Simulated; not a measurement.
Consider Co$_{4}$N (space group Pm-3m, No. 221; a = 3.6704 Å; ferromagnetic; a cell from a computed database, its experimental status unchecked). Axes: x, y, z lie along the cube axes.

The values are results of PBEsol/PAW, no spin-orbit coupling, not measurements.

Strains are applied to the cell and any free atomic positions relax; under biaxial strain the out-of-plane vector relaxes too.

One change was made to it. Results:

The energy increases by 8.0 meV/atom; the magnetic state stays ferromagnetic; the pressure (mean of the normal stresses, compression positive) goes from zero to -5.1 GPa; the shortest interatomic distance shrinks by 0.018 Å, from 1.835 Å to 1.817 Å.

Q: What was done to the base?
(A) biaxial strain +1.63 %, plane normal [001], relaxed out of plane
(B) tensor shear ε_yz = +1.70 %
(C) uniaxial strain ε_zz = +4.43 %

A: A, biaxial strain +1.63 %, plane normal [001], relaxed out of plane. For comparison, the energy relative to the base in the other runs: uniaxial strain ε_zz = +4.43 % gives +25 meV/atom; tensor shear ε_yz = +1.70 % gives +3.2 meV/atom.

The magnetic state is the one reached from the starting moments; the real material's order can differ, and small cells can't hold many antiferromagnetic ones. Without a gap, meshes like the base's 13×13×13 leave anisotropic stresses uncertain by several tenths of a GPa, and small strain energies with them. Stability against distortions was not tested.
